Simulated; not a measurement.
## CeO2, point defects

The reference is a 12-atom supercell of CeO2 in the fluorite structure (space group Fm-3m, No. 225) at its relaxed geometry.

```yaml
crystal:
  lattice:
    - [-5.39806, 0.00000, 0.00000]
    - [0.00000, 0.00000, 5.39806]
    - [0.00000, 5.39806, 0.00000]
  atoms:
    - { symbol: Ce, position: [0.00000, 0.00000, 0.00000] }
    - { symbol: Ce, position: [0.50000, 0.00000, 0.50000] }
    - { symbol: Ce, position: [0.50000, 0.50000, 0.00000] }
    - { symbol: Ce, position: [0.00000, 0.50000, 0.50000] }
    - { symbol: O, position: [0.75000, 0.25000, 0.25000] }
    - { symbol: O, position: [0.25000, 0.25000, 0.75000] }
    - { symbol: O, position: [0.25000, 0.75000, 0.25000] }
    - { symbol: O, position: [0.75000, 0.75000, 0.75000] }
    - { symbol: O, position: [0.25000, 0.75000, 0.75000] }
    - { symbol: O, position: [0.75000, 0.75000, 0.25000] }
    - { symbol: O, position: [0.75000, 0.25000, 0.75000] }
    - { symbol: O, position: [0.25000, 0.25000, 0.25000] }
```

One neutral defect a cell, atoms relaxed at fixed cell.

Calculations: plane-wave PAW DFT at the PBEsol level (unnamed code 420 eV), no spin-orbit coupling.

```tsv
change	pressure	largest displacement of a host atom from its site in the perfect cell
perfect supercell	0.0 GPa	–
H interstitial (started 2.11 Å from the nearest host atom), off-centre start	1.1 GPa	0.02 Å
Li interstitial (started 2.34 Å from the nearest host atom), symmetric start	7.6 GPa	0.05 Å
La on a Ce site, symmetric start	6.7 GPa	0.06 Å
Ba on a Ce site, symmetric start	12.6 GPa	0.12 Å
```

Other magnetic orders, which the real material may have, were not ruled out. The 4f electrons are in the valence with no U and their state was not checked, so volumes and moments can be off. The cell is small, so the values are those of an ordered compound at a high defect concentration; dilute-limit values will differ. The mesh was chosen for an insulator and is coarse for the gapless case. Li, La and Ba started on symmetric sites and kept their symmetry. H started off the centre of the empty oxygen cube, on a fourfold axis, and moved to the centre. Each of them may sit on a saddle. Starting moments died away, wholly or in part, for the base, La on a Ce site and Ba on a Ce site; another magnetic solution may exist. No Hubbard U is applied, and correlation can decide whether such a compound is a metal. Spin-polarised in the final run: H interstitial (started 2.11 Å from the nearest host atom), Li interstitial (started 2.34 Å from the nearest host atom), La on a Ce site and Ba on a Ce site; the other runs are not.
